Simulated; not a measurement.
An input (PBE, spin-orbit coupling left out, earlier PAW set):

Input:
```yaml
crystal:
  lattice:
    - [0, 2.8438513182, 2.8438513182]
    - [2.8438513182, 0, 2.8438513182]
    - [2.8438513182, 2.8438513182, 0]
  atoms:
    - { symbol: Mo, position: [0, 0, 0] }
    - { symbol: Mo, position: [0.25, 0.25, 0.25] }
basis: { ecutwfc: 420, ecutrho_ratio: 4, xc_grid: 2, fft_grid_basis: typed }
kpoints: { mp_grid: { grid: [14, 14, 14] } }
hamiltonian:
  xc: pbe
  dispersion: none
  pseudopotentials: { paw: { folder: ./paw }, kind: paw }
scf: { occupations: { method: fermi_dirac, width: 0.05 }, convergence: { dr2_threshold: 0.0000000002 } }
output: { forces: true, stress: true }
checkpoint: { write: state.ck, write_every: 1000 }
```

Q: Which symmetry and how many k-points will the program report, and about how many plane waves at Γ?

A: Space group Fd-3m (ITA 227) with 48 operations, k-points 104 of 2744, and 893 plane waves at Γ.

Whether these cells are dynamically stable was not tested. All final runs are without spin polarisation. The cell was made from C by this change: C → Mo; the result is a hypothetical phase, not in the database extracts checked.
